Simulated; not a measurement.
Cell of (AlN)4/(ZnO)4 wurtzite (10-10) superlattice on ZnO, with its geometry taken from a PBE run:

```
CELL_PARAMETERS angstrom
      3.27949     0.00000     0.00000
      0.00000     5.29380     0.00000
      0.00000     0.00000    21.86038
ATOMIC_POSITIONS crystal
  Al 0.00000 0.99371 0.99967
  N  0.00000 0.35807 0.00340
  Al 0.50000 0.48588 0.03851
  N  0.50000 0.86139 0.03554
  Al 0.50000 0.98628 0.11879
  N  0.50000 0.36180 0.12132
  Al 0.00000 0.48542 0.15891
  N  0.00000 0.86177 0.15657
  Al 0.00000 0.98542 0.23928
  N  0.00000 0.36177 0.24163
  Al 0.50000 0.48628 0.27940
  N  0.50000 0.86180 0.27687
  Al 0.50000 0.98588 0.35969
  N  0.50000 0.36139 0.36266
  Al 0.00000 0.49371 0.39853
  N  0.00000 0.85807 0.39480
  Zn 0.00000 0.99501 0.47960
  O  0.00000 0.39277 0.47912
  Zn 0.50000 0.51380 0.52514
  O  0.50000 0.89297 0.52740
  Zn 0.50000 0.01443 0.61303
  O  0.50000 0.39434 0.61116
  Zn 0.00000 0.51579 0.65505
  O  0.00000 0.89455 0.65680
  Zn 0.00000 0.01579 0.74315
  O  0.00000 0.39455 0.74140
  Zn 0.50000 0.51443 0.78517
  O  0.50000 0.89434 0.78704
  Zn 0.50000 0.01380 0.87306
  O  0.50000 0.39297 0.87080
  Zn 0.00000 0.49501 0.91859
  O  0.00000 0.89277 0.91907
```

These are HSE06 with spin-orbit coupling (plane waves to 420 eV, PAW) values and carry that method's errors.  Its k-point mesh 5×3×1, Fermi–Dirac width 0.01 eV. HSE06 ran on meshes of its own (5×3×1); its edges and gaps are taken over the mesh and over extra points off it, mostly where PBE has its edges.

Task: Give the plane-averaged electrostatic potential energy of an electron along the normal (the smooth PAW potential), about its mean over the cell.

Result: 
```
z (Å) | V (eV)
    0.000 | ####### -2.10
    0.437 |  -4.28
    0.729 | #### -2.96
    1.166 | ################ 0.90
    1.457 | ######################## 3.45
    1.895 | ######################### 3.92
    2.186 | ################## 1.69
    2.623 | ####### -2.08
    2.915 | ## -3.56
    3.352 | ##### -2.65
    3.643 | ########### -0.58
    4.081 | ####################### 3.38
    4.372 | ########################## 4.35
    4.809 | ################## 1.79
    5.101 | ########## -0.92
    5.538 | ## -3.52
    5.829 | ### -3.43
    6.267 | ########### -0.67
    6.558 | ################### 2.06
    6.995 | ########################## 4.32
    7.433 | ################### 1.92
    7.724 | ########## -0.89
    8.161 | # -4.05
    8.453 | # -3.85
    8.890 | ############ -0.46
    9.181 | #################### 2.39
    9.619 | ########################### 4.63
    9.910 | ##################### 2.62
   10.347 | ####### -2.10
   10.639 | #### -2.91
   11.076 | ##### -2.65
   11.367 | ##### -2.77
   11.805 | ########### -0.50
   12.096 | ####################### 3.20
   12.533 | ############################## 5.46
   12.825 | ##################### 2.70
   13.262 | ###### -2.21
   13.553 | ### -3.26
   13.991 | ### -3.40
   14.282 | #### -3.05
   14.719 | ############## 0.38
   15.157 | ############################# 5.31
   15.448 | ############################# 5.08
   15.885 | ############# -0.10
   16.177 | ##### -2.62
   16.614 | ### -3.45
   16.905 | ### -3.32
   17.343 | ####### -1.93
   17.634 | ################# 1.28
   18.071 | ############################## 5.57
   18.363 | ########################### 4.44
   18.800 | ########## -0.93
   19.091 | ##### -2.66
   19.529 | ##### -2.67
   19.820 | #### -2.83
   20.257 | ####### -1.82
   20.549 | ################# 1.30
   20.986 | ########################### 4.64
   21.277 | ####################### 3.30
   21.715 | ########## -0.83
```
